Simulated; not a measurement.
Consider interstitial O in silicon, neutral cell. The step: several atoms move together, O the farthest; the atom moves 1.93 Å along (0.22, 0.27, 0.05) of the unit cell; the moving atom starts with neighbours 2 Si at 1.63 Å and ends with 2 Si at 1.63 Å. DFT values are from the program (plane-wave PAW, 420 eV unless said) in a cell of 216 host sites, spin-restricted, static, with no finite-size correction. The charge state is imposed; whether it is stable for some Fermi level was not computed. Sites that were not tried may lie lower. For the PBE band: the saddle point's order was not checked.

```json
[
 {"Level": "PBE, the Γ point alone, band relaxed", "Forward barrier (eV)": "2.22", "Cost of the band or of the saddle's single point": "roughly 6 core-hours"},
 {"Level": "PBE, a 2×2×2 k-point mesh shifted by half a step, same geometries", "Forward barrier (eV)": "2.34", "Cost of the band or of the saddle's single point": "about 50 core-minutes (a rough figure)"},
 {"Level": "r2SCAN at 500 eV, the Γ point alone, same geometries", "Forward barrier (eV)": "(withheld)", "Cost of the band or of the saddle's single point": "around 11 core-minutes (rough)"}
]
```

Problem. Fill in the missing entries.

Solution. 
- r2SCAN at 500 eV, the Γ point alone, same geometries, Forward barrier (eV): 2.60

The program is a code for electronic structure.
